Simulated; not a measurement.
```
CELL_PARAMETERS angstrom
      0.00000     2.97976     2.99466
      2.97976     0.00000     2.99466
      2.97976     2.97976     0.00000
ATOMIC_POSITIONS crystal
  In 0.00000 0.00000 0.00000
  P  0.25000 0.25000 0.25000
```

No spin polarisation.

The values are results of PBE (plane waves to 420 eV, PAW, spin-orbit coupling left out), not measurements. Γ-centred 10×10×10 mesh, Fermi–Dirac width 0.05 eV.

Q: Predict the pressure, band gap and valence-band top at Γ.

A: The pressure (mean of the normal stresses, compression positive) is -0.30 GPa, the band gap is 0.41 eV and the valence-band top at Γ (three highest levels, from the VBM) comes out as 0.00, 0.00, -0.02 eV.

The cells carry an imposed strain or load. No phonon test of stability was made. The cell was made from InP in the zinc blende structure (space group F-43m, No. 216) by this change: uniaxial strain ε_zz = +0.50 %.

The program is a first-principles code.
